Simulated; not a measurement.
Levels about the gap of amorphous Si30N44Hf3 (77 atoms in a cell of 922 Å³, 3.59 g/cm³; zone centre alone, so wide bands show as single levels with stretches between that a denser mesh fills), at the geometry that PBE relaxed, where it gives 0.1 GPa on a denser mesh. The participation number counts the atoms over which a state spreads; weights are charges in smoothed Voronoi cells. The levels come from a single point, so bond lengths are those of that geometry. Method of the levels: PBE, scalar-relativistic without spin-orbit coupling. Sampling: the zone centre alone; Fermi-Dirac width 0.02 eV; no spin polarisation. At PBE the highest filled level is localised (a band-tail or defect state), largest on an N atom with 2 neighbours. The lowest empty level spreads over more atoms but is largest on a Si atom with only 3 neighbours, so the distance between these two levels is no gap between extended band states.

A CHGNet melt-quench gave the starting glass, which DFT then relaxed. N atoms were pushed apart under 1.9 Å during the dynamics, to hinder bonds among them. The hot cell started wider than the set density and was brought back towards it in steps. It is the lowest in DFT energy of 2 quenches. It is a model cell: composition and starting density were chosen by hand, and all elements were melted together. No dispersion term was used. Its density started from a set value of 3.81 and ended at 3.59 g/cm³. The simulated quench (nominally 450 K/ps over its main leg) is rapid and tends to freeze in more defects than a deposited or slowly cooled glass has. Values belong to this one cell and scatter from quench to quench. Volume and shape were free in the relaxation. On a 2×2×2 Γ-centred mesh force components of up to 0.13 eV/Å stay, since the relaxation ran on the zone centre alone.

| E - E(highest filled), eV | filling | participation number | largest on | weight N | weight Hf | weight Si |
|---|---|---|---|---|---|---|
| -0.60 | filled | 22.4 | N, 3 neighbours | 0.89 | 0.02 | 0.09 |
| -0.59 | filled | 18.9 | N, 3 neighbours | 0.90 | 0.01 | 0.09 |
| -0.42 | filled | 14.6 | N, 3 neighbours | 0.89 | 0.02 | 0.10 |
| -0.37 | filled | 16.5 | N, 3 neighbours | 0.90 | 0.02 | 0.08 |
| -0.17 | filled | 6.8 | N, 2 neighbours | 0.88 | 0.01 | 0.11 |
| -0.09 | filled | 11.0 | N, 3 neighbours | 0.90 | 0.02 | 0.08 |
| 0.00 | filled | 4.0 | N, 2 neighbours | 0.88 | 0.01 | 0.11 |
| 2.12 | empty | 11.6 | Si, 3 neighbours | 0.45 | 0.19 | 0.37 |
| 2.64 | empty | 9.6 | Si, 3 neighbours | 0.44 | 0.06 | 0.50 |
| 2.93 | empty | 20.7 | Hf, 7 neighbours | 0.40 | 0.26 | 0.35 |
| 3.11 | empty | 8.4 | Hf, 4 neighbours | 0.35 | 0.43 | 0.22 |
| 3.20 | empty | 23.3 | Hf, 7 neighbours | 0.39 | 0.27 | 0.33 |
| 3.29 | empty | 3.9 | Hf, 4 neighbours | 0.34 | 0.53 | 0.13 |
| 3.46 | empty | 7.2 | Hf, 7 neighbours | 0.39 | 0.38 | 0.22 |

Most localised among these is the empty level at +3.29 eV, on a Hf atom, which has 4 neighbours (N 2.03 Å, N 2.15 Å, N 2.15 Å, N 2.17 Å).
